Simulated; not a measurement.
A self-consistent single point of a (001) slab of MnF2 (cut from a parent of space group no. 136; 18 atoms in the cell) with the program.

Method: PBE+U, PAW files (plane waves).

```xyz
18
Lattice="4.9218 0.0000 0.0000 0.0000 4.9218 0.0000 0.0000 0.0000 24.2761" Properties=species:S:1:pos:R:3 pbc="T T T"
Mn     2.4609     2.4609     8.0000
Mn     0.0000     0.0000     9.6552
Mn     2.4609     2.4609    11.3104
Mn     0.0000     0.0000    12.9656
Mn     2.4609     2.4609    14.6208
Mn     0.0000     0.0000    16.2761
F      3.4215     3.4215     9.6552
F      1.5003     1.5003     9.6552
F      3.9612     0.9606     8.0000
F      0.9606     3.9612     8.0000
F      3.4215     3.4215    12.9656
F      1.5003     1.5003    12.9656
F      3.9612     0.9606    11.3104
F      0.9606     3.9612    11.3104
F      3.4215     3.4215    16.2761
F      1.5003     1.5003    16.2761
F      3.9612     0.9606    14.6208
F      0.9606     3.9612    14.6208
```
Moments meant for the start (each program seeds them in its own way; μB, in the order of the atoms Mn Mn Mn Mn Mn Mn F F F F F F F F F F F F): 4.0 4.0 4.0 4.0 4.0 4.0 0.0 0.0 0.0 0.0 0.0 0.0 0.0 0.0 0.0 0.0 0.0 0.0.

Reference input (self-consistent single point, DFT, PBE, plane waves, PAW files): basis.ecutwfc = 420 eV; kpoints.mp_grid.grid = 4 4 1; hamiltonian.xc = pbe; hamiltonian.pseudopotentials = {kind: paw} (the program's default PAW files); magnetization.spin_polarized = true; scf.occupations.method = cold; scf.occupations.width = 0.05 eV; efield.axis = 3; efield.dipole_correction = true. This run's input differs from it in these lines:

```diff
@@ -31,2 +31,6 @@
   pseudopotentials: { paw: { folder: ./paw }, kind: paw }
+  hubbard:
+    sites:
+      - { species: Mn, l: d, u_eff: 3.0 }
+    projectors: ortho-atomic
 magnetization:
```

Output (repeated stretches shortened):

```
SCF iter   1: F=—  HF=-33103.501327 eV  |F-HF|=—  |Δ(HF+E_count)|=         —  Δρ=6.42e-2 (↑6.42e-2 ↓4.77e-2)  dr2=2.95e1  dr2_m=9.90e0  M=30.000 μB ∫|m|=30.001 μB  β_m=1.00  ethr=3.10e-3  p=-0.000 e·Å  D=-5.57e-11 V/Å  ΔV_dip=0.00 eV  [...]
all-band conjugate gradients solve this SCF's bands
efield: sawtooth ramp at fractional position 0.9500 (placed from the atoms, in the widest stretch of the axis that holds none …
   [... lines left out ...]
SCF iter  13: F=—  HF=-33097.419975 eV  |F-HF|=—  |Δ(HF+E_count)|=   1.89e-7  S|Δr|=    0.00e0  Δρ=2.89e-6 (↑2.89e-6 ↓2.70e-6)  dr2=1.56e-7  dr2_m=6.92e-10  M=30.000 μB ∫|m|=30.033 μB  β_m=1.20  ethr=5.75e-11  p=0.000 e·Å  D=1.20e-6 V/Å  [...]
SCF iter  14: F=-33097.419976 eV  HF=-33097.419976 eV  |F-HF|=3.66e-8  |Δ(HF+E_count)|=   3.09e-7  S|Δr|=    0.00e0  Δρ=9.79e-7 (↑8.01e-7 ↓9.79e-7)  dr2=1.29e-8  dr2_m=5.65e-10  M=30.000 μB ∫|m|=30.033 μB  ethr=5.75e-11  p=0.000 e·Å  D=8.44e-7 V/Å  [...]
SCF 1 converged in 14 iterations: F = -33097.419976 eV  dr2 = 1.29e-8
WARN: an SCF from antiferromagnetic starting moments (-4.59, 4.63, -4.63, 4.63, -4.63, 4.59, 0.00, 0.00, 0.00, 0.00, 0.00, 0.00, 0.00, 0.00, 0.00, 0.00, 0.00, …
   [... lines left out ...]
Absolute magnetization: 30.0352 μB (∫|ρ↑−ρ↓|, with the PAW one-centre terms)
Free energy (F): -33097.419976 eV
Fermi energy:    0.385677 eV
Levels:          The Fermi level and band energies are counted from a zero that moves with the ramp; work functions are not
   [... lines left out ...]
  atom  13  F     -0.03036822     0.03036822     0.04530343
  atom  14  F      0.03036822    -0.03036822     0.04530343
  atom  15  F      0.96619175     0.96619175     0.20915762
  atom  16  F     -0.96619175    -0.96619175     0.20915762
  atom  17  F      0.15325797    -0.15325797     0.27895442
  atom  18  F     -0.15325797     0.15325797     0.27895442
Occupation matrices written to occupation_matrices
```

The run converged in 14 iterations. 

The starting cell comes from a database of computed structures (which also holds hypothetical and non-ambient phases and stackings), without a prior relaxation at this level. The slab is cut from that crystal, and its faces are unrelaxed. Its lattice was rescaled in the plane by a random factor within 2.5 % of one. The magnetic order is the one reached from the typed start; others were not searched systematically. With U or open f shells several self-consistent states can exist. The program warned that, by what it read of turns of the moments, another magnetic order lies lower. Forces in this geometry exceed 1 eV/Å.

These are the values that this program gave, and no reference: magnets with a U can end in a higher state.

Cost on one core of a shared machine: roughly 2 min.

Keys are those of the program.
